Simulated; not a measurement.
Band offsets of MgO less AlN at a (10-10) junction, both in the wurtzite type (MgO held in this type, which need not be the stable form) on the lattice of AlN, plain interfaces, from a 5/3 superlattice relaxed at PBE. Every level ran on that geometry; hybrids on coarser meshes.

Methods: PBE (plane waves to 420 eV, PAW); HSE06 (plane waves to 420 eV, PAW). Geometries and values that name no level are of the first. Scalar-relativistic, without spin–orbit coupling; PBE gaps are too small against experiment. Its k-point mesh 8×5×1, Fermi–Dirac width 0.01 eV. HSE06 ran on meshes of its own (6×4×4, 5×4×1); its edges and gaps are taken over the mesh and over extra points off it, mostly where PBE has its edges.

```csv
level,valence offset (eV),conduction offset (eV),alignment
PBE,-1.79,–,–
"HSE06 edges, PBE line-up",…,…,…
HSE06,…,…,–
```

Fill in the missing entries.


- HSE06 edges, PBE line-up, valence offset (eV): -2.10
- HSE06 edges, PBE line-up, conduction offset (eV): -2.32
- HSE06 edges, PBE line-up, alignment: type II
- HSE06, valence offset (eV): -2.16
- HSE06, conduction offset (eV): -2.37

Against the last row, PBE's valence offset differs by +0.37 eV (PBE less that row).
